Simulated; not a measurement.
Band offset of Si/ZnS (110) on Si by the potential line-up, from a (110) superlattice of 6 layers of Si and 12 of ZnS (both in the zinc blende type), in-plane lattice that of Si; the cell holds Si12Zn12S12. Offsets are the edge of ZnS less that of Si.

Methods: PBE (plane waves to 420 eV, PAW); r2SCAN (plane waves to 500 eV, PAW); HSE06 (plane waves to 420 eV, PAW). Geometries and values that name no level are of the first. No spin–orbit coupling; PBE gaps are too small against experiment. Its k-point mesh 6×5×1, Fermi–Dirac width 0.01 eV. HSE06 ran on meshes of its own (5×4×5); its edges and gaps are taken over the mesh and over extra points off it, mostly where PBE has its edges.

```tsv
quantity (eV)	Si	ZnS
valence edge over the bulk's mean potential (HSE06)	4.333	1.431
conduction edge over the same (HSE06)	5.494	4.603
```

In the superlattice the mean electrostatic potential energy in ZnS lies +1.238 eV against that in Si (PBE).

Question: Work out the offsets and the type of alignment.

Answer: Valence: 1.431 − (4.333) + (+1.238) = -1.66 eV. Conduction: 4.603 − (5.494) + (+1.238) = +0.35 eV. The junction is type I (straddling).
